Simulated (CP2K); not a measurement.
Input and output of a self-consistent single point for ZnCoF₅ (P1, 28 atoms in the cell) (CP2K).

Computed with LDA (Pade form), GPW, DZVP-MOLOPT-SR-GTH basis, GTH-PADE potentials (GTH_POTENTIALS) (CP2K).

```yaml
crystal:
  lattice:
    - [5.21953, 0.00000, 0.00000]
    - [0.00000, 9.66428, 0.00000]
    - [-2.58996, 0.00000, 6.96729]
  atoms:
    - { symbol: Zn, position: [0.52608, 0.01339, 0.25793] }
    - { symbol: Zn, position: [0.48526, 0.98609, 0.74884] }
    - { symbol: Zn, position: [0.49422, 0.51264, 0.24256] }
    - { symbol: Zn, position: [0.52463, 0.48364, 0.75392] }
    - { symbol: Co, position: [0.09914, 0.75799, 0.40265] }
    - { symbol: Co, position: [0.89302, 0.25068, 0.59739] }
    - { symbol: Co, position: [0.90647, 0.25361, 0.11320] }
    - { symbol: Co, position: [0.10271, 0.74767, 0.89485] }
    - { symbol: F, position: [0.40533, 0.88117, 0.44291] }
    - { symbol: F, position: [0.59518, 0.11909, 0.55944] }
    - { symbol: F, position: [0.61603, 0.38733, 0.06686] }
    - { symbol: F, position: [0.39793, 0.61392, 0.93333] }
    - { symbol: F, position: [0.35762, 0.61543, 0.50794] }
    - { symbol: F, position: [0.63663, 0.38873, 0.49291] }
    - { symbol: F, position: [0.64789, 0.10752, 0.97997] }
    - { symbol: F, position: [0.34591, 0.88559, 0.00555] }
    - { symbol: F, position: [0.15683, 0.39162, 0.19979] }
    - { symbol: F, position: [0.85006, 0.60253, 0.79876] }
    - { symbol: F, position: [0.84117, 0.90280, 0.29840] }
    - { symbol: F, position: [0.14696, 0.10006, 0.70706] }
    - { symbol: F, position: [0.20613, 0.14094, 0.14647] }
    - { symbol: F, position: [0.77660, 0.86994, 0.83838] }
    - { symbol: F, position: [0.78907, 0.63414, 0.35471] }
    - { symbol: F, position: [0.19233, 0.35924, 0.64868] }
    - { symbol: F, position: [0.15778, 0.68459, 0.17137] }
    - { symbol: F, position: [0.84965, 0.31335, 0.83883] }
    - { symbol: F, position: [0.83152, 0.18730, 0.33560] }
    - { symbol: F, position: [0.16786, 0.80898, 0.66170] }
```

Reference input (self-consistent single point, DFT LDA (Pade form), GPW, DZVP-MOLOPT-SR-GTH basis, GTH-PADE potentials (GTH_POTENTIALS)): CUTOFF = 600 Ry; REL_CUTOFF = 50 Ry; KPOINTS/SCHEME = MONKHORST-PACK 3 2 3; GAMMA_CENTERED = T; XC_FUNCTIONAL = PADE; Zn/BASIS_SET = DZVP-MOLOPT-SR-GTH; Zn/POTENTIAL = GTH-PADE-q12; Co/BASIS_SET = DZVP-MOLOPT-SR-GTH; Co/POTENTIAL = GTH-PADE-q17; F/BASIS_SET = DZVP-MOLOPT-SR-GTH; F/POTENTIAL = GTH-PADE-q7; METHOD = GPW. This run's input differs from it in these lines:

```diff
@@ -22,3 +22,3 @@
       SCF_GUESS ATOMIC
-      EPS_SCF 1E-6
+      EPS_SCF 0.1
       MAX_SCF 100
```

Output (repeated stretches shortened):

```
 SCF WAVEFUNCTION OPTIMIZATION

  Step     Update method      Time    Convergence         Total energy    Change
     1 NoMix/Diag. 0.40E+00      -     1.86424045     -1308.0819313049 -1.31E+03
     2 Broy./Diag. 0.40E+00      -     0.24873846     -1297.8070598712  1.03E+01
     3 Broy./Diag. 0.40E+00      -     0.13344862     -1303.2871632363 -5.48E+00
     4 Broy./Diag. 0.40E+00      -     0.16253211     -1309.9093122108 -6.62E+00
     5 Broy./Diag. 0.40E+00      -     0.24483379     -1310.1783639964 -2.69E-01
     6 Broy./Diag. 0.40E+00      -     0.24214135     -1309.0172982412  1.16E+00
     7 Broy./Diag. 0.40E+00      -     0.09128938     -1308.3168179762  7.00E-01
  *** SCF run converged in     7 steps ***

  Overlap energy of the core charge distribution:               0.00000002112052
  Self energy of the core charge distribution:              -2502.28509917488191
  Core Hamiltonian energy:                                    715.71556179145432
  Hartree energy:                                             663.13643922144786
  Exchange-correlation energy:                               -184.88371983531653

  Total energy:                                             -1308.31681797617534

 ENERGY| Total FORCE_EVAL ( QS ) energy [hartree]          -1307.946583755623578

 FORCES| Atomic forces [hartree/bohr]
 FORCES|   Atom     x               y               z               |f|
 FORCES|      1 -1.46041541E-02 -8.34480439E-04 -4.42268057E-03   1.52819429E-02
   [... lines left out ...]

 STRESS| Analytical stress tensor [bar]
 STRESS|                        x                   y                   z
 STRESS|      x       -1.51739328937E+05   5.97020081350E+03   4.86868403924E+02
 STRESS|      y        5.97020081350E+03  -1.39919636886E+05   1.93668266941E+03
 STRESS|      z        4.86868403924E+02   1.93668266941E+03  -1.58303103159E+05
 STRESS| 1/3 Trace                                            -1.49987356327E+05
```

The run met its very loose threshold of 0.1 after 7 iterations, well short of self-consistency; the reference run took 38. The energy compared here is that of the `ENERGY|` line, which differs strongly from the total energy of the last SCF step because the density is not yet self-consistent. Against the reference run the free energy rises by 8.2 meV/atom, the pressure goes from -15.11 to -15.00 GPa, the largest force goes from 2.448 to 2.185 eV/Å and the gap on the mesh goes from 0.017 to 0.021 eV.

The starting cell comes from a database of computed structures (which also holds hypothetical and non-ambient phases and stackings), without a prior relaxation at this level. Its atoms were displaced at random from the sites of space group no. 14. Spin polarisation is off, so a magnetic state, if there is one, cannot be reached. Values carry the incompleteness of an atom-centred basis. With a pressure of about -15 GPa the cell is away from its equilibrium volume at this level. Forces in this geometry exceed 1 eV/Å.

Cost on one core of a shared machine: roughly 2 min.
